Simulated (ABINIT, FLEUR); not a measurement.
A FLEUR input for a self-consistent single point of TiAl (P1, 2 atoms in the cell) (DFT, PBE, all-electron FLAPW (FLEUR), scalar-relativistic valence):

Input of the input generator:

```
TiAl FLAPW
&input film=f /
5.2409664340 0.0000000000 0.0000000000
0.0000000000 5.2409664340 0.0000000000
0.0000000000 0.0000000000 7.5373616207
1.0
1.0 1.0 1.0

2
22 0.0037170000 -0.0153700000 0.0118520000
13 0.4962830000 0.5153700000 0.4881480000

&comp jspins=1 /
&kpt div1=8 div2=8 div3=6 gamma=t /
&end /
```

```xml
<?xml version="1.0" encoding="UTF-8" standalone="no"?>
<fleurInput fleurInputVersion="0.39">
   <comment>
      TiAl FLAPW                                                                                          
   </comment>
   <calculationSetup>
      <cutoffs Kmax="4.2" Gmax="16.8" GmaxXC="16.8" numbands="0"/>
      <scfLoop itmax="100" minDistance="0.00001" maxIterBroyd="40" imix="Anderson" alpha="0.05" precondParam="0.0" spinf="2.0"/>
      <coreElectrons ctail="T" frcor="F" kcrel="0" coretail_lmax="0"/>
      <xcFunctional name="pbe" relativisticCorrections="F"/>
      <magnetism jspins="1"/>
      <soc l_soc="F" theta="0.0" phi="0.0" spav="F"/>
      <expertModes spex="0" secvar="F"/>
      <geometryOptimization l_f="T" forcealpha="1.0" forcemix="BFGS" epsdisp="0.00001" epsforce="0.00001"/>
      <ldaU l_linMix="F" mixParam="0.05" spinf="1.0"/>
   </calculationSetup>
   <cell>
      <bzIntegration valenceElectrons="15.0" mode="hist" fermiSmearingEnergy="0.00499791">
         <kPointListSelection listName="default-1"/>
         <!-- k-points included here -->
         <xi:include xmlns:xi="http://www.w3.org/2001/XInclude" href="kpts.xml"> </xi:include>
      </bzIntegration>
      <!-- symmetry operations included here -->
      <xi:include xmlns:xi="http://www.w3.org/2001/XInclude" href="sym.xml"> </xi:include>
      <bulkLattice scale="1.0">
         <bravaisMatrix>
            <row-1>    5.2409664339999997     0.0000000000000000     0.0000000000000000</row-1>
            <row-2>    0.0000000000000000     5.2409664339999997     0.0000000000000000</row-2>
            <row-3>    0.0000000000000000     0.0000000000000000     7.5373616206999996</row-3>
         </bravaisMatrix>
      </bulkLattice>
   </cell>
   <atomSpecies>
      <species name="Titanium (Ti)" element="Ti" atomicNumber="22">
         <mtSphere radius="2.50" gridPoints="863" logIncrement="0.014"/>
         <atomicCutoffs lmax="10" lnonsphr="8"/>
         <electronConfig flipSpins="F">
            <coreConfig>(1s1/2) (2s1/2) (2p1/2) (2p3/2)</coreConfig>
            <valenceConfig>(3s1/2) (3p1/2) (3p3/2) (4s1/2) (3d3/2) (3d5/2)</valenceConfig>
            <stateOccupation state="(3d3/2)" spinUp="0.4" spinDown="0.4"/>
            <stateOccupation state="(3d5/2)" spinUp="0.6" spinDown="0.6"/>
         </electronConfig>
         <energyParameters s="4" p="4" d="3" f="4"/>
         <lo type="SCLO" l="0" n="3" eDeriv="0"/>
         <lo type="SCLO" l="1" n="3" eDeriv="0"/>
      </species>
      <species name="Aluminum (Al)" element="Al" atomicNumber="13">
         <mtSphere radius="1.91" gridPoints="659" logIncrement="0.017"/>
         <atomicCutoffs lmax="8" lnonsphr="6"/>
         <electronConfig flipSpins="F">
            <coreConfig>(1s1/2) (2s1/2) (2p1/2) (2p3/2)</coreConfig>
            <valenceConfig>(3s1/2) (3p1/2) (3p3/2)</valenceConfig>
            <stateOccupation state="(3p1/2)" spinUp="0.1666666666667" spinDown="0.1666666666667"/>
            <stateOccupation state="(3p3/2)" spinUp="0.3333333333333" spinDown="0.3333333333333"/>
         </electronConfig>
         <energyParameters s="3" p="3" d="3" f="4"/>
      </species>
   </atomSpecies>
   <atomGroups>
      <atomGroup species="Titanium (Ti)">
         <relPos label="                   1">.0037170000 -.0153700000 .0118520000</relPos>
         <force calculate="T" relaxXYZ="TTT"/>
      </atomGroup>
      <atomGroup species="Aluminum (Al)">
         <relPos label="                   2">.4962830000 -.4846300000 .4881480000</relPos>
         <force calculate="T" relaxXYZ="TTT"/>
      </atomGroup>
   </atomGroups>
   <output dos="F" band="F" slice="F">
      <checks vchk="F" cdinf="F"/>
      <bandDOS minEnergy="-.5*Htr" maxEnergy="0.5*Htr" sigma="0.015" storeEVData="T"/>
      <vacuumDOS vacdos="F" integ="F" star="F" nstars="0" locx1="0.0" locy1="0.0" locx2="0.0" locy2="0.0" nstm="0" tworkf="0.0"/>
      <unfoldingBand unfoldBand="F" supercellX="1" supercellY="1" supercellZ="1"/>
      <plotting iplot="0" polar="F">
         <plot TwoD="T" vec1="  1.0  0.0  0.0" vec2="  0.0  1.0  0.0" vec3="  0.0  0.0  1.0" zero="  0.0  0.0  0.0" file="plot"/>
      </plotting>
      <chargeDensitySlicing numkpt="0" minEigenval="0.0" maxEigenval="0.0" nnne="0" pallst="F"/>
      <specialOutput eonly="F"/>
      <magneticCircularDichroism mcd="F" energyLo="-10.0" energyUp="0.0"/>
   </output>
  <!-- We include the file relax.xml here to enable relaxations (see documentation) -->
  <xi:include xmlns:xi="http://www.w3.org/2001/XInclude" href="relax.xml"> <xi:fallback/> </xi:include>
</fleurInput>
```

### Question
Give the ABINIT input for the same structure, mesh, smearing and functional.

### Answer
One input that does it (others would too):

```
# TiAl, PseudoDojo nc-sr-05 PBE standard
pp_dirpath "./"
pseudos "Ti.upf, Al.upf"
acell 5.2409664340 5.2409664340 7.5373616207
rprim
         1.0000000000    0.0000000000    0.0000000000
         0.0000000000    1.0000000000    0.0000000000
         0.0000000000    0.0000000000    1.0000000000
natom 2
ntypat 2
znucl 22 13
typat 1 2
xcart
         0.0194806722    5.1604127799    0.0893328099
         2.6010025448    2.7010368711    3.6793480004
ecut 42
occopt 3
tsmear 0.00499791
nband 13
kptopt 1
ngkpt 8 8 6
nshiftk 1
shiftk 0 0 0
nstep 50
tolvrs 1.0e-10
prtwf 0
prtden 0
prtvol 1
enunit 1
```

Basis, cutoffs, solver keys and any potentials are the target program's own. This input uses DFT, PBE, plane waves, norm-conserving pseudopotentials (PseudoDojo nc-sr-05 PBE standard).

The starting cell has typed, rounded lattice constants, without a prior relaxation at this level. Its atoms were displaced at random from the sites of space group no. 123. For this run, on top of that: lattice scaled by 0.98.
